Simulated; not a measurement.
Defect migration in fcc Ag: Zr-vacancy pair (Zr on one host Ag site, one Ag site vacant), neutral cell. The step: Zr and the vacancy change places (Zr-vacancy distance between ideal sites 2.93 Å throughout); the atom moves 2.80 Å along (0.00, 0.48, 0.48) of the unit cell; the moving atom starts with neighbours 4 Ag at 2.91, 2 Ag at 2.93, 4 Ag at 2.96, Ag at 2.97 Å and ends with 4 Ag at 2.91, 2 Ag at 2.93, 4 Ag at 2.96, Ag at 2.97 Å. DFT values are from the program (plane-wave PAW, 420 eV unless said) in a cell of 32 host sites, spin-restricted, static, with no finite-size correction. Forms of the defect that were not tried may lie lower. For the PBE band: the saddle point's order was not checked, and it lies on a symmetry element of the cell, where a band can be held. The 2×2×2 mesh is too coarse for this metal cell: on the 4×4×4 mesh the PBE barrier falls from 0.99 to 0.64 eV. The r2SCAN value is on the coarse mesh too, so compare it only with PBE on that mesh, and take neither as a converged barrier.

| Level | Forward barrier (eV) | Cost of the band or of the saddle's single point |
|---|---|---|
| CHGNet universal potential (has no charge state), its own band | 0.62 | - |
| PBE, a 2×2×2 k-point mesh shifted by half a step, band relaxed | 0.99 | roughly 28 core-minutes |
| PBE, a 4×4×4 k-point mesh shifted by half a step, same geometries | 0.64 | roughly 9 core-minutes |
| r2SCAN at 500 eV, a 2×2×2 k-point mesh shifted by half a step, same geometries | 0.94 | very roughly 2.8 core-minutes |

The program is a quantum-chemistry and plane-wave code.
